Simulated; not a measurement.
LiAlO₂ (R-3m, No. 166, 4 atoms in the cell; start mp-8001; another space group than a measured phase of this formula) was calculated with PBE (PAW).

Run with plane-wave cutoff 520 eV, 14×14×14 k mesh, Fermi–Dirac smearing 0.01 eV, scalar-relativistic PAW data made under PBE.

Cell (relaxed at this level):

Space group R-3m, hexagonal axes (No. 166); a = b = 2.825 Å, c = 14.348 Å, α = β = 90.00°, γ = 120.00°

| atom | site | symmetry | x | y | z |
|---|---|---|---|---|---|
| Li | 3a | -3m | 0.0000 | 0.0000 | 0.0000 |
| Al | 3b | -3m | 0.0000 | 0.0000 | 0.5000 |
| O | 6c | 3m | 0.0000 | 0.0000 | 0.2384 |
(The calculation used a cell of 4 atoms; values per cell refer to that cell.)

### Question
Give the computed bulk modulus.

### Answer

- bulk modulus: 136 GPa

Note: the bulk modulus is −V dP/dV from two relaxed cells at ±2 % in volume; the relaxation could not lower the start's symmetry, so the cell can be a saddle point above a distorted one.

It cost roughly 80 core-seconds of CPU time.

A start named mp-… is a Materials Project structure, which need not be a measured phase.
